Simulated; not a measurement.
The reference is BP in the zinc blende structure (space group F-43m, No. 216; a = 4.5202 Å). Axes: x, y, z lie along the cube axes.

Now apply this change: biaxial strain −0.91 %, plane normal [001], relaxed out of plane (Cartesian); in-plane vectors clamped, the third vector and the atoms free.

Levels (PAW, earlier PAW set): PBEsol (420 eV, no spin-orbit coupling); HSE06+SOC (420 eV, with spin-orbit coupling).

The geometry is relaxed with PBEsol.

```
Quantity                                     Value
----------------------------  --------------------
PBEsol band gap                            0.99 eV
PBEsol valence-band top at Γ  0.00, 0.00, -0.13 eV
```

With HSE06+SOC at the same geometry, the band gap grows by 0.81 eV (0.99 eV → 1.80 eV); the valence-band top at Γ (three highest Kramers pairs, from the VBM) changes from 0.00, 0.00, -0.13 eV to 0.00, -0.03, -0.16 eV.

Single points use the geometry relaxed with PBEsol. HSE06 was sampled on its mesh, a few special points and the semilocal edge points, so its gap is an upper bound. Differences between runs with and without spin-orbit coupling are approximate. No phonon test of stability was made.
